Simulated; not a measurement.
Consider the following.

```yaml
crystal:
  lattice:
    - [-0.01377, 2.70610, 2.73091]
    - [2.70610, -0.01377, 2.73091]
    - [2.69233, 2.69233, 0.00000]
  atoms:
    - { symbol: Ga, position: [0.99927, 0.99927, 0.00073] }
    - { symbol: P, position: [0.25073, 0.25073, 0.24927] }
```

The numbers are results of r2SCAN with spin-orbit coupling, rigid bands (plane waves, PAW), not measurements. Condition of this run: uniaxial stress along [110] of 1.4 GPa (compression positive) (the target of the relaxation). Geometry: cell and atoms relaxed with PBEsol, then loaded as said.

Q: Predict the hole conductivity mass (n e² τ/σ) at 300 K, by direction if it differs.

A: 0.34 (x), 0.34 (y), 0.46 (z) mₑ, from the diagonal of the conductivity tensor along the cube axes. These aren't the principal values in the xy plane: the tensor also has a large xy element, so holes are much lighter along the stress axis [110] than along [1-10].

Q: Predict the electron conductivity mass (n e² τ/σ) at 300 K, by direction if it differs.

A: 0.40 (x), 0.40 (y), 0.26 (z) mₑ.

Q: And the band gap?

A: 1.72 eV at this level; semilocal functionals usually fall short of the measured gap.

Rigid bands, one relaxation time for all states, no polarons. Geometry: cell and atoms relaxed with PBEsol.
